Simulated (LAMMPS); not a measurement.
Symmetric tilt boundaries about [1-10] in Al (fcc) at 0 K, each the lowest of many starting structures.

Computed with classical force field (static), pair style meam, file MoCoNiVFeAlCr_2nn.meam; code LAMMPS.

```
rotation (°)      energy   Σ  excess volume  plane
------------  ----------  --  -------------  -----
38.9          0.445 J/m²   9         0.36 Å  (114)
70.5          0.372 J/m²   3         0.27 Å  (112)
109           0.072 J/m²   3         0.05 Å  (111)
130           0.474 J/m²  11         0.30 Å  (332)
```
